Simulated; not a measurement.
# (MgS)3/(CdS)13 zinc blende (001) superlattice on Ge (MgS and CdS held in this type, which need not be the stable form)

A (001) superlattice of 3 double layers of MgS and 13 of CdS (both in the zinc blende type), in-plane lattice that of Ge; the cell holds Mg3S16Cd13 (MgS and CdS held in this type, which need not be the stable form).

All values below come from PBE (plane waves to 420 eV, PAW). Scalar-relativistic, without spin–orbit coupling; PBE gaps are too small against experiment. Its k-point mesh 6×6×1, Fermi–Dirac width 0.01 eV.

The period is 48.38 Å, the in-plane lattice vector comes out as 4.078 Å and the strain of bulk MgS held on this lattice, in plane and along the normal is +1.20 %, then -1.73 %. The strain of bulk CdS held on this lattice, in plane and along the normal is -2.68 %, then +3.72 % and the PBE gap of the superlattice over the mesh and listed points off it comes out as 1.13 eV.

```
CELL_PARAMETERS angstrom
      4.07765     0.00000     0.00000
      0.00000     4.07765     0.00000
      0.00000     0.00000    48.37734
ATOMIC_POSITIONS crystal
  Mg 0.00000 0.00000 0.00104
  S  0.50000 0.00000 0.03003
  Mg 0.50000 0.50000 0.05904
  S  0.00000 0.50000 0.08805
  Mg 0.00000 0.00000 0.11704
  S  0.50000 0.00000 0.14583
  Cd 0.50000 0.50000 0.17780
  S  0.00000 0.50000 0.20968
  Cd 0.00000 0.00000 0.24151
  S  0.50000 0.00000 0.27332
  Cd 0.50000 0.50000 0.30512
  S  0.00000 0.50000 0.33689
  Cd 0.00000 0.00000 0.36865
  S  0.50000 0.00000 0.40040
  Cd 0.50000 0.50000 0.43214
  S  0.00000 0.50000 0.46387
  Cd 0.00000 0.00000 0.49560
  S  0.50000 0.00000 0.52732
  Cd 0.50000 0.50000 0.55904
  S  0.00000 0.50000 0.59076
  Cd 0.00000 0.00000 0.62248
  S  0.50000 0.00000 0.65421
  Cd 0.50000 0.50000 0.68594
  S  0.00000 0.50000 0.71768
  Cd 0.00000 0.00000 0.74943
  S  0.50000 0.00000 0.78119
  Cd 0.50000 0.50000 0.81296
  S  0.00000 0.50000 0.84476
  Cd 0.00000 0.00000 0.87657
  S  0.50000 0.00000 0.90840
  Cd 0.50000 0.50000 0.94028
  S  0.00000 0.50000 0.97226
```
